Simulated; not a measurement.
Cells marked so need not be the phases stable at ambient conditions, and some may be hypothetical.

The gap is the functional's own, uncorrected, and κ follows it; spin-orbit coupling is left out. Mid-gap values are interpolated between the computed energies.

A. ScOF (P4/nmm, not sure to be the ambient phase, 6 atoms a cell, 11.3 Å³ an atom, -5 GPa at this level), along the normal of (100)
B. Li5NCl2 (R-3m, not sure to be the ambient phase, 8 atoms a cell, 13.4 Å³ an atom), along the normal of (110)
C. SnF2 (P4_12_12, not sure to be the ambient phase, 12 atoms a cell, 18.4 Å³ an atom, -2 GPa at this level), along the normal of (001)
D. SnS₂ (P-3m1, CdI2 type, 3 atoms a cell, 22.6 Å³ an atom), along the normal of (001)

### Question
Put the candidates in order of mid-gap decay constant of the slowest evanescent state, highest first, for r2SCAN run with an electronic-structure code.

### Answer
C (0.54 1/Å), A (0.49 1/Å), B (0.30 1/Å), D (0.15 1/Å)
